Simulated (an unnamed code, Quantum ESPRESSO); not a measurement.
Cu₃Au (Pm-3m, 4 atoms in the cell) computed with different codes at matched settings

Self-consistent single point.

```
Cu3Au
1.0
    3.80711     0.00000     0.00000
    0.00000     3.80711     0.00000
    0.00000     0.00000     3.80711
Cu Au
3 1
Direct
  0.00000   0.50000   0.50000
  0.50000   0.00000   0.50000
  0.50000   0.50000   0.00000
  0.00000   0.00000   0.00000
```

Shared settings, as the unnamed code writes them: kpoints.mp_grid.grid = 9 9 9; magnetization.spin_orbit = true; scf.occupations.method = gaussian; scf.occupations.width = 0.272 eV. Potentials and cutoffs stand in the table.

```
code                                                                                          model  pressure (GPa)   cutoff
----------------  ---------------------------------------------------------------------------------  --------------  -------
unnamed                                                     PBE with spin-orbit coupling, PAW files           -3.57  default
Quantum ESPRESSO  PBE, spin-orbit coupling, PSlibrary fully relativistic PAW (PBE) pseudopotentials           -3.92    50 Ry
```

The spread over the programs that give each value: pressure within 0.35 GPa.

The unnamed code's pressure is given at a fixed set of plane waves, as the other plane-wave codes print theirs; with its correction for the finite basis it is -3.36 GPa (the shift of 0.21 GPa shows how far the cutoff is from converged).

The starting cell comes from a database of computed structures (which also holds hypothetical and non-ambient phases and stackings), without a prior relaxation at this level. Its lattice was rescaled by a random factor within 2.5 % of one.

Left out of this page: Elk, FLEUR and SIESTA (not drawn, or without a comparable value).

Keys are those of the unnamed code.
